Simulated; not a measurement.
A structure of (Zr,Ce)O2 alloy cell Ce3ZrO8 (monoclinic (baddeleyite) start) off equilibrium:

```yaml
crystal:
  lattice:
    - [10.93828, 0.04674, -1.50590]
    - [0.02275, 5.47518, -0.00529]
    - [-0.03068, -0.00549, 5.63404]
  atoms:
    - { symbol: Ce, position: [0.13093, 0.47896, 0.71683] }
    - { symbol: Ce, position: [0.63853, 0.46535, 0.71743] }
    - { symbol: Ce, position: [0.36907, 0.52104, 0.28317] }
    - { symbol: Ce, position: [0.86147, 0.53466, 0.28257] }
    - { symbol: Ce, position: [0.36991, 0.97348, 0.78861] }
    - { symbol: Zr, position: [0.85925, 0.96843, 0.78656] }
    - { symbol: Ce, position: [0.13009, 0.02652, 0.21139] }
    - { symbol: Zr, position: [0.64075, 0.03157, 0.21343] }
    - { symbol: O, position: [0.01264, 0.20023, 0.87203] }
    - { symbol: O, position: [0.53060, 0.20322, 0.90142] }
    - { symbol: O, position: [0.48736, 0.79977, 0.12797] }
    - { symbol: O, position: [0.96940, 0.79677, 0.09858] }
    - { symbol: O, position: [0.47205, 0.68662, 0.62028] }
    - { symbol: O, position: [0.96628, 0.72650, 0.61307] }
    - { symbol: O, position: [0.02795, 0.31338, 0.37972] }
    - { symbol: O, position: [0.53372, 0.27350, 0.38693] }
    - { symbol: O, position: [0.23601, 0.74861, 0.98866] }
    - { symbol: O, position: [0.73184, 0.76182, 0.97376] }
    - { symbol: O, position: [0.26399, 0.25139, 0.01134] }
    - { symbol: O, position: [0.76816, 0.23818, 0.02624] }
    - { symbol: O, position: [0.27178, 0.24876, 0.51492] }
    - { symbol: O, position: [0.77481, 0.23495, 0.52467] }
    - { symbol: O, position: [0.22822, 0.75124, 0.48508] }
    - { symbol: O, position: [0.72519, 0.76505, 0.47533] }
```

Level of theory: PBE (plane waves to 420 eV, PAW). No spin–orbit coupling; the runs are not spin-polarised; cerium has no Hubbard term. Its k-point mesh 2×4×4, Fermi–Dirac width 0.01 eV.

Problem. What forces act on the atoms (eV/Å, in the order given), and what is the pressure?

Solution. 
```json
[
 {"atom": "Ce1", "Fx": "0.010", "Fy": "-0.078", "Fz": "-0.062"},
 {"atom": "Ce2", "Fx": "-0.180", "Fy": "-0.025", "Fz": "-0.084"},
 {"atom": "Ce3", "Fx": "-0.010", "Fy": "0.078", "Fz": "0.062"},
 {"atom": "Ce4", "Fx": "0.180", "Fy": "0.025", "Fz": "0.084"},
 {"atom": "Ce5", "Fx": "-0.011", "Fy": "0.067", "Fz": "0.103"},
 {"atom": "Zr6", "Fx": "0.292", "Fy": "-0.122", "Fz": "-0.030"},
 {"atom": "Ce7", "Fx": "0.011", "Fy": "-0.067", "Fz": "-0.103"},
 {"atom": "Zr8", "Fx": "-0.292", "Fy": "0.122", "Fz": "0.030"},
 {"atom": "O9", "Fx": "-0.167", "Fy": "-0.026", "Fz": "0.005"},
 {"atom": "O10", "Fx": "0.100", "Fy": "-0.005", "Fz": "0.180"},
 {"atom": "O11", "Fx": "0.167", "Fy": "0.026", "Fz": "-0.005"},
 {"atom": "O12", "Fx": "-0.100", "Fy": "0.005", "Fz": "-0.180"},
 {"atom": "O13", "Fx": "0.006", "Fy": "-0.033", "Fz": "-0.107"},
 {"atom": "O14", "Fx": "-0.199", "Fy": "0.181", "Fz": "0.058"},
 {"atom": "O15", "Fx": "-0.006", "Fy": "0.033", "Fz": "0.107"},
 {"atom": "O16", "Fx": "0.199", "Fy": "-0.181", "Fz": "-0.058"},
 {"atom": "O17", "Fx": "0.040", "Fy": "0.025", "Fz": "-0.025"},
 {"atom": "O18", "Fx": "0.104", "Fy": "0.181", "Fz": "-0.027"},
 {"atom": "O19", "Fx": "-0.040", "Fy": "-0.025", "Fz": "0.025"},
 {"atom": "O20", "Fx": "-0.104", "Fy": "-0.181", "Fz": "0.027"},
 {"atom": "O21", "Fx": "-0.121", "Fy": "0.010", "Fz": "0.018"},
 {"atom": "O22", "Fx": "-0.012", "Fy": "-0.107", "Fz": "0.034"},
 {"atom": "O23", "Fx": "0.121", "Fy": "-0.010", "Fz": "-0.018"},
 {"atom": "O24", "Fx": "0.012", "Fy": "0.107", "Fz": "-0.034"}
]
```

Pressure: -0.58 GPa.
